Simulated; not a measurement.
A structure of fluorite-type CoSi2 (1 1 1) on cubic ZrO2 (1 1 1) (film strained to the substrate, started from cuts of the bulks and a machine-learned relaxation; slabs O10Zr5 and Co3Si6, which can lie off the formulas; of A or B type as the cell shows) off equilibrium:

```
CELL_PARAMETERS angstrom
      3.61756     0.00000    -0.12084
      1.80878     3.13290    -0.17261
     -2.28645    -0.83847    26.41984
ATOMIC_POSITIONS crystal
  O  0.33089 0.16779 0.04727
  O  0.03481 0.87189 0.10797
  O  0.73525 0.57291 0.16291
  O  0.43631 0.27244 0.22038
  O  0.13723 0.97111 0.27749
  O  0.83771 0.66974 0.33489
  O  0.53780 0.36742 0.39210
  O  0.23777 0.06556 0.44915
  O  0.93755 0.76168 0.50453
  O  0.64117 0.46242 0.56669
  Zr 0.68606 0.52454 0.07902
  Zr 0.08580 0.92658 0.19131
  Zr 0.48702 0.32179 0.30498
  Zr 0.88618 0.71557 0.41875
  Zr 0.28657 0.11005 0.53122
  Co 0.04292 0.85456 0.67633
  Co 0.45504 0.26821 0.80251
  Co 0.87651 0.69886 0.92851
  Si 0.69029 0.50298 0.64458
  Si 0.39861 0.20937 0.71327
  Si 0.09812 0.90782 0.76469
  Si 0.81332 0.63320 0.83999
  Si 0.51746 0.33859 0.89146
  Si 0.23030 0.05493 0.95959
```

These are PBE (plane waves to 420 eV, PAW) values and carry that method's errors. Spin–orbit coupling is left out; the runs are not spin-polarised. Its k-point mesh 10×10×1, Fermi–Dirac width 0.05 eV.

What forces act on the atoms (eV/Å, in the order given), and what is the pressure?


```csv
atom,Fx,Fy,Fz
O1,-0.048,-0.016,0.517
O2,-0.030,-0.014,-0.186
O3,-0.008,-0.014,-0.218
O4,0.002,0.011,0.005
O5,0.001,0.007,-0.081
O6,-0.008,0.002,-0.035
O7,-0.001,0.000,-0.122
O8,0.010,0.003,0.205
O9,0.020,0.016,0.238
O10,-0.004,-0.010,-0.549
Zr11,0.068,0.043,-0.020
Zr12,-0.047,-0.066,0.110
Zr13,-0.022,-0.028,0.131
Zr14,0.006,-0.006,-0.040
Zr15,0.005,0.017,0.196
Co16,0.020,0.027,0.393
Co17,0.072,0.091,0.054
Co18,-0.056,-0.011,0.009
Si19,0.014,-0.005,-0.689
Si20,0.028,0.033,-0.318
Si21,0.096,0.128,0.422
Si22,-0.007,-0.097,-0.474
Si23,0.000,0.006,0.355
Si24,-0.112,-0.115,0.096
```

Pressure: -1.76 GPa.
